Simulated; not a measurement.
# SiC: element substitutions

The reference is SiC in the wurtzite structure (space group P6_3mc, No. 186).

```yaml
crystal:
  lattice:
    - [3.07531, 0.00000, 0.00000]
    - [-1.53765, 2.66329, 0.00000]
    - [0.00000, 0.00000, 5.04816]
  atoms:
    - { symbol: Si, position: [0.66667, 0.33333, 0.00050] }
    - { symbol: Si, position: [0.33333, 0.66667, 0.50050] }
    - { symbol: C, position: [0.66667, 0.33333, 0.62470] }
    - { symbol: C, position: [0.33333, 0.66667, 0.12470] }
```

Each row replaces one element on all its sites; cell and atoms are relaxed. With S on the Si sites, the wurtzite network falls apart into separate CS molecules (C–S 1.53 Å), so that row describes a molecular crystal, relaxed without a dispersion correction.

All numbers come from r2SCAN, no spin-orbit coupling.

```csv
variant,band gap,density,space group
base,2.65 eV,3.22 g/cm³,P6_3mc (No. 186)
Si → S,?,?,P6_3mc (No. 186)
C → N,zero,3.64 g/cm³,P6_3mc (No. 186)
Si → Mn,zero,?,P6_3/mmc (No. 194)
```

Task: Complete the table.

Result: 
- Si → S, band gap: 2.78 eV
- Si → S, density: 1.22 g/cm³
- Si → Mn, density: 5.41 g/cm³

The magnetic state is the one reached from the starting moments; the real material's order can differ, and small cells can't hold many antiferromagnetic ones. Stability against distortions was not tested. As relaxed here, CS, SiN and MnC are hypothetical phases, not in the database extracts checked. Spin-polarised in the final run: MnC (ferromagnetic); the other runs are not. CS and MnC left the wurtzite structure on relaxing: CS is molecular, and each atom in MnC has five neighbours. SiN keeps four neighbours per atom, but its cell is markedly stretched along c.
